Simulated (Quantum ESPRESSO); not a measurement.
Output of a Quantum ESPRESSO run (abridged):

```
     file Ga.pz-dn-kjpaw_psl.1.0.0.UPF: wavefunction(s)  4S renormalized
     file Ni.pz-n-kjpaw_psl.1.0.0.UPF: wavefunction(s)  4S 3D renormalized
     Message from routine setup:
     using ibrav=0 with symmetry is DISCOURAGED, use correct ibrav instead
     G-vector sticks info
     --------------------
     sticks:   dense  smooth     PW     G-vecs:    dense   smooth      PW
     Sum        5085    3385    943               185403   100893   14661

     bravais-lattice index     =            0
     lattice parameter (alat)  =      12.3429  a.u.
     unit-cell volume          =    1275.1059 (a.u.)^3
     number of atoms/cell      =           12
     number of atomic types    =            2
     number of electrons       =       150.00
     number of Kohn-Sham states=           90
     kinetic-energy cutoff     =      70.0000  Ry
     charge density cutoff     =     420.0000  Ry
     scf convergence threshold =      1.0E-09
     mixing beta               =       0.7000
     number of iterations used =            8  plain     mixing
     Exchange-correlation= SLA  PZ   NOGX NOGC
                           (   1   1   0   0   0   0   0)

     crystal axes: (cart. coord. in units of alat)
               a(1) = (  -0.480851   0.480851   0.733187 )
               a(2) = (   0.480851  -0.480851   0.733187 )
               a(3) = (   0.480851   0.480851  -0.733187 )

     reciprocal axes: (cart. coord. in units 2 pi/alat)
               b(1) = (  0.000000  1.039822  0.681954 )
               b(2) = (  1.039822  0.000000  0.681954 )
               b(3) = (  1.039822  1.039822  0.000000 )

     ./Ga.pz-dn-kjpaw_psl.1.0.0.UPF
     Pseudo is Projector augmented-wave + core cor, Zval = 13.0
     Shape of augmentation charge: PSQ
     Using radial grid of 1205 points,  6 beta functions with:
     Q(r) pseudized with 0 coefficients

     ./Ni.pz-n-kjpaw_psl.1.0.0.UPF
   [... lines left out ...]

     number of k points=    11  Marzari-Vanderbilt smearing, width (Ry)=  0.0037
                       cart. coord. in units 2pi/alat
        k(    1) = (   0.2599555   0.2599555   0.1704885), wk =   0.2500000
        k(    2) = (   0.5199111   0.5199111   0.1704885), wk =   0.1250000
        k(    3) = (   0.0000000   0.0000000   0.1704885), wk =   0.0625000
        k(    4) = (   0.5199111   0.2599555   0.3409769), wk =   0.2500000
        k(    5) = (   0.0000000  -0.2599555   0.3409769), wk =   0.2500000
        k(    6) = (   0.0000000   0.5199111  -0.1704885), wk =   0.2500000
        k(    7) = (  -0.7798666  -0.2599555  -0.1704885), wk =   0.2500000
        k(    8) = (   0.0000000   0.2599555   0.0000000), wk =   0.1250000
        k(    9) = (   0.2599555   0.5199111   0.0000000), wk =   0.2500000
        k(   10) = (   0.0000000   0.0000000   0.5114654), wk =   0.0625000
        k(   11) = (   0.0000000   0.7798666   0.0000000), wk =   0.1250000

     Dense  grid:   185403 G-vectors     FFT dimensions: (  90,  90,  81)

     Smooth grid:   100893 G-vectors     FFT dimensions: (  72,  72,  72)

     Initial potential from superposition of free atoms

     starting charge     149.9769, renormalised to     150.0000
     Self-consistent Calculation

     iteration #  1     ecut=    70.00 Ry     beta= 0.70
     Davidson diagonalization with overlap
     ethr =  1.00E-02,  avg # of iterations =  3.4

     total energy              =   -3083.31926087 Ry
     estimated scf accuracy    <       2.39539456 Ry

     iteration #  2     ecut=    70.00 Ry     beta= 0.70
     Davidson diagonalization with overlap
     ethr =  1.60E-03,  avg # of iterations =  9.3

     total energy              =   -3078.88520917 Ry
     estimated scf accuracy    <     106.53928288 Ry

     iteration #  3     ecut=    70.00 Ry     beta= 0.70
     Davidson diagonalization with overlap
     ethr =  1.60E-03,  avg # of iterations =  5.1

     total energy              =   -3085.35810513 Ry
     estimated scf accuracy    <       0.15543698 Ry

   [... 17 blocks of this kind left out ...]

     iteration # 21     ecut=    70.00 Ry     beta= 0.70
     Davidson diagonalization with overlap
     ethr =  2.83E-12,  avg # of iterations =  2.3

     total energy              =   -3085.44072025 Ry
     estimated scf accuracy    <          7.4E-09 Ry

     iteration # 22     ecut=    70.00 Ry     beta= 0.70
     Davidson diagonalization with overlap
     ethr =  2.83E-12,  avg # of iterations =  2.0
     End of self-consistent calculation

          k = 0.2600 0.2600 0.1705 ( 12603 PWs)   bands (ev):

    -4.0285  -4.0107  -3.9672  -3.9499  -3.9413  -3.9329  -3.9179  -3.9176
    -3.8999  -3.8893  -3.8883  -3.8634  -3.8370  -3.8183  -3.8105  -3.8058
    -3.7859  -3.7668  -3.7612  -3.7344  -3.7228  -3.7214  -3.7135  -3.7072
    -3.6971  -3.6765  -3.6607  -3.6525  -3.6500  -3.6261  -3.6260  -3.6103
    -3.6049  -3.5863  -3.5670  -3.5646  -3.5610  -3.5499  -3.5489  -3.5445
    -3.5439  -3.5399  -3.5221  -3.5068  -3.4791  -3.4702  -3.4643  -3.4384
    -3.4351  -3.4278   0.0516   2.7290   2.7938   3.7341   4.4560   4.6062
     5.0541   6.3838   6.4392   6.9021   7.7408   8.0480   8.1650   8.1807
     8.4905   8.6274   8.8110   9.0235   9.1972   9.4492   9.6128   9.7296
     9.9992  10.0285  10.5714  12.1148  12.6952  12.7999  12.8988  13.6516
    14.2290  14.8912  14.9297  15.0603  16.1100  16.3002  16.9044  17.1479
    17.3407  17.5482

          k = 0.5199 0.5199 0.1705 ( 12618 PWs)   bands (ev):

    -4.0270  -4.0004  -3.9642  -3.9575  -3.9416  -3.9295  -3.9240  -3.9098
    -3.9097  -3.9017  -3.8776  -3.8766  -3.8468  -3.8071  -3.7907  -3.7845
    -3.7826  -3.7755  -3.7730  -3.7654  -3.7375  -3.7089  -3.7084  -3.7029
    -3.6948  -3.6882  -3.6731  -3.6729  -3.6415  -3.6331  -3.6044  -3.5987
    -3.5976  -3.5962  -3.5810  -3.5719  -3.5696  -3.5576  -3.5531  -3.5487
    -3.5264  -3.5212  -3.5178  -3.5162  -3.4874  -3.4559  -3.4423  -3.4306
    -3.4297  -3.4278   1.4705   1.5376   2.2720   2.3166   4.0134   4.1888
     6.0998   6.4227   7.6770   7.8403   8.1367   8.2592   8.3071   8.5803
     8.8409   8.8570   8.8746   9.1711   9.2972   9.3609  10.0169  10.3027
    10.4080  10.5775  10.6770  11.2136  12.1620  12.3997  12.4101  12.6689
    13.2357  14.2002  14.3550  14.4078  15.1532  15.2163  15.2800  16.5526
    17.2097  17.4204

   [... 9 blocks of this kind left out ...]

     the Fermi energy is    11.3505 ev

!    total energy              =   -3085.44072026 Ry
     estimated scf accuracy    <          2.1E-10 Ry
     smearing contrib. (-TS)   =      -0.00009546 Ry
     internal energy E=F+TS    =   -3085.44062479 Ry

   [... lines left out ...]

     convergence has been achieved in  22 iterations

     Forces acting on atoms (cartesian axes, Ry/au):

     atom    1 type  1   force =     0.00000000   -0.00000000   -0.00000000
     atom    2 type  1   force =    -0.00000000   -0.00000000    0.00000000
     atom    3 type  1   force =     0.00253996    0.00253996   -0.00033890
     atom    4 type  1   force =    -0.00253996   -0.00253996    0.00033890
     atom    5 type  1   force =    -0.00253996    0.00253996   -0.00033890
     atom    6 type  1   force =     0.00253996   -0.00253996    0.00033890
     atom    7 type  1   force =    -0.00253996   -0.00253996   -0.00033890
     atom    8 type  1   force =     0.00253996    0.00253996    0.00033890
     atom    9 type  1   force =     0.00253996   -0.00253996   -0.00033890
     atom   10 type  1   force =    -0.00253996    0.00253996    0.00033890
     atom   11 type  2   force =    -0.00000000    0.00000000   -0.00000000
     atom   12 type  2   force =     0.00000000    0.00000000    0.00000000

     Total force =     0.010205     Total SCF correction =     0.000004

          total   stress  (Ry/bohr**3)                   (kbar)     P=      -40.14
  -0.00026818   0.00000000  -0.00000000          -39.45        0.00       -0.00
   0.00000000  -0.00026818   0.00000000            0.00      -39.45        0.00
  -0.00000000   0.00000000  -0.00028218           -0.00        0.00      -41.51

   JOB DONE.
```

Write an input that gives this output.

Other spellings and defaults could give the same log, and not every line can be read from it. The input that was run (DFT, LDA (PZ), plane waves, PSlibrary PAW (LDA) pseudopotentials):

```fortran
&control
 calculation = 'scf'
 prefix = 'pwscf'
 outdir = './tmp'
 pseudo_dir = './'
 tprnfor = .true.
 tstress = .true.
/
&system
 ibrav = 0
 nat = 12
 ntyp = 2
 ecutwfc = 70
 ecutrho = 420
 occupations = 'smearing'
 smearing = 'marzari-vanderbilt'
 degauss = 0.0036749
/
&electrons
 conv_thr = 1.0d-9
/
ATOMIC_SPECIES
Ga    69.7230  Ga.pz-dn-kjpaw_psl.1.0.0.UPF
Ni    58.6934  Ni.pz-n-kjpaw_psl.1.0.0.UPF
ATOMIC_POSITIONS crystal
Ga    0.000000000    0.000000000    0.000000000
Ga    0.500000000    0.500000000    0.000000000
Ga    0.007110000    0.507110000    0.800680000
Ga    0.992890000    0.492890000    0.199320000
Ga    0.507110000    0.706430000    0.500000000
Ga    0.492890000    0.293570000    0.500000000
Ga    0.706430000    0.206430000    0.199320000
Ga    0.293570000    0.793570000    0.800680000
Ga    0.206430000    0.007110000    0.500000000
Ga    0.793570000    0.992890000    0.500000000
Ni    0.750000000    0.750000000    0.000000000
Ni    0.250000000    0.250000000    0.000000000
K_POINTS automatic
4 4 4  1 1 1
CELL_PARAMETERS angstrom
  -3.140715000     3.140715000     4.788865000
   3.140715000    -3.140715000     4.788865000
   3.140715000     3.140715000    -4.788865000
```

The starting cell comes from a database of computed structures (which also holds hypothetical and non-ambient phases and stackings), without a prior relaxation at this level. Spin polarisation is off. With a pressure of about -4 GPa the cell is away from its equilibrium volume at this level.
